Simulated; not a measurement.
## By hand: reaction energy

We look at the reaction energy. Reaction: Ni (fcc) + 1/2 O2 (gas) → NiO (distorted rock salt). The sign is products less reactants.

NiO (distorted rock salt, R-3m), 64 atoms in the cell, the relaxed perfect crystal repeated, atoms not moved again; spin state with PBE: moments up on 16 and down on 16 atoms, net moment 0.0 μB a cell. Conventional cell: a = 2.9715 Å, b = 2.9715 Å, c = 7.2311 Å, α = 90.00°, β = 90.00°, γ = 120.00°.

Ni (fcc, Fm-3m), 1 atom in the cell; spin state with PBE: net moment 0.6 μB a cell.

Method: PAW, neutral cells at 0 K with nuclei at rest, on structures from PBE. The program runs with its PAW set soft_1. A dispersion term (D3(BJ), or D4 for r2SCAN) was computed beside these levels and is taken off wherever the name lacks it. Space groups of crystals are read within 0.01 Å. The d electrons get no Hubbard U. No search over spin orders was made beyond those shown.

Total energies of the cells in eV, at zero smearing width. They compare only within one column; the weights balance every element.

```
cell                       atoms  weight            PBE
-------------------------  -----  ------  -------------
NiO (distorted rock salt)     64      +1  -204990.16287
Ni (fcc)                       1     −32    -5839.72514
O2 (gas)                       2     −16    -1129.95062
```

PBE: (-204990.16287) − 32 × (-5839.72514) − 16 × (-1129.95062) = -39.748 eV; dividing by 32 gives -1.24 eV.

What follows from the PBE value: Per mole of the reaction as written, -1.242 eV × 96.485 = -119.8 kJ.
